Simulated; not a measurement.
## Pressure series in BiOF

Take BiOF (space group P4/nmm, No. 129; a = 3.801 Å, c = 6.241 Å) as the base.

Cell and atoms are relaxed at each pressure.

Method: PBE (PAW; 420 eV plane waves; no spin-orbit coupling).

Computed cases, in order: pressure −2 GPa; pressure −1 GPa; 0 GPa (base); pressure 3 GPa; pressure 7 GPa; pressure 15 GPa; pressure 30 GPa; pressure 50 GPa.

Between which two neighbouring cases does the gap turn between direct and indirect?

Between pressure 7 GPa (3.38 eV, direct at Z) and pressure 15 GPa (3.59 eV, indirect, Z–R (36 % along) → Z). The whole series: pressure −2 GPa: 3.09 eV, direct at Z; pressure −1 GPa: 3.12 eV, direct at Z; 0 GPa (base): 3.15 eV, direct at Z; pressure 3 GPa: 3.26 eV, direct at Z; pressure 7 GPa: 3.38 eV, direct at Z; pressure 15 GPa: 3.59 eV, indirect, Z–R (36 % along) → Z; pressure 30 GPa: 3.87 eV, indirect, Z–R (55 % along) → Z; pressure 50 GPa: 3.94 eV, indirect, Z–R (64 % along) → R.

With Bi present, leaving out spin-orbit coupling can change the band edges. Load acts through the strain it causes; cell and atoms are relaxed under it. No phonon test of stability was made. No other phases were tried under pressure.
